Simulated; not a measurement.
## ZrH2 (I4/mmm, No. 139): properties by level of theory

```tsv
level (code)	equilibrium lattice constant a (Å)	lattice parameter c (Å)
LDA	[?]	[?]
PBE	3.535	4.417
PBE-D3(BJ)	3.505	4.339
```

Complete the blanks.


- LDA, equilibrium lattice constant a (Å): 3.495
- LDA, lattice parameter c (Å): 4.310

Caveats: the relaxation could not lower the start's symmetry, so the cell can be a saddle point above a distorted one (LDA, PBE, PBE-D3(BJ)). The program's density-functional and Hartree–Fock values are scalar-relativistic unless marked +SOC, with PAW data made under PBE.
